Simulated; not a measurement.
Cost and result by functional for the surface energy of the (211) surface of fcc Cu in its 1x1 cell, outermost plane spacing 0.74 Å in the ideal cut, in the program (plane waves, PAW). Single points on the PBE structure, on one kind of machine; costs are rough ratios of the slab run's core time (references not counted) to the cheapest single point. r2SCAN's cost holds its higher cutoff (500 against 420 eV). Differences are taken against r2SCAN for comparison alone: no measured value is at hand, so the table doesn't rank accuracy.

Model: 15-atom slab, 10.4 Å thick at the start (thin: gaps and levels are the slab's own), 15x6x1 mesh, Fermi-Dirac 0.1 eV, dipole correction, all atoms relaxed; symmetry of the start imposed; no spin, no spin-orbit, no U. These notes are the PBE run's.

```
functional                     relative cost  surface energy (J/m²)  less r2SCAN (J/m²)
-----------------------------  -------------  ---------------------  ------------------
LDA                                        1                   2.01                0.23
PBEsol                                     1                   1.86                0.08
RPBE                                       1                   1.30               -0.48
r2SCAN                                     2                   1.78                0.00
PBE (the relaxed run's value)              –                   1.52               -0.25
```

The values span 0.71 J/m², while the single points' costs differ by a factor of roughly 2. Differences are of unrounded values.

The program is an electronic-structure code.
